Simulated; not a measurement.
**How far PBE and r2SCAN part for MoSi2, isotropic strain −4.51 %**

The reference is MoSi₂ (space group P6_222, No. 180; a = 4.613 Å, c = 6.609 Å; a cell from a computed database, its experimental status unchecked).

(Cell as relaxed with PBE.)

Levels (PAW, earlier PAW set): PBE (420 eV, spin-orbit coupling left out); r2SCAN (500 eV, without spin-orbit coupling).

Each level relaxes its own structure.

```
base                      PBE    r2SCAN
-------------------  --------  --------
volume per atom      13.54 Å³  13.30 Å³
lattice parameter a   4.613 Å   4.585 Å
band gap              0.06 eV   0.16 eV
```

Now apply this change: the cell is scaled by 0.9549 in all directions; the atoms relax in the strained cell.

```json
[
 {"quantity": "energy relative to the base (free energy F)", "PBE": "+188 meV/atom", "r2SCAN": "___"},
 {"quantity": "pressure (mean of the normal stresses, compression positive)", "PBE": "38.9 GPa", "r2SCAN": "___"},
 {"quantity": "band gap", "PBE": "zero", "r2SCAN": "___"}
]
```

Task: Given the PBE results, estimate those of r2SCAN.

Result: 
- energy relative to the base (free energy F), r2SCAN: +198 meV/atom
- pressure (mean of the normal stresses, compression positive), r2SCAN: 41.6 GPa
- band gap, r2SCAN: zero

PBE's energy relative to the base lies 10 meV/atom below r2SCAN's; PBE's pressure lies 2.77 GPa below r2SCAN's; the two agree on the band gap. Neither level is exact; r2SCAN is the comparison here, not a measurement.

The mesh was chosen for an insulator and is coarse for the gapless case. Whether these cells are dynamically stable was not tested. The final runs are not spin-polarised. Gaps under 0.05 eV, about the width of the smearing, are given as zero. A zero or small gap of MoSi2 can be the functional's error rather than a property of the material.
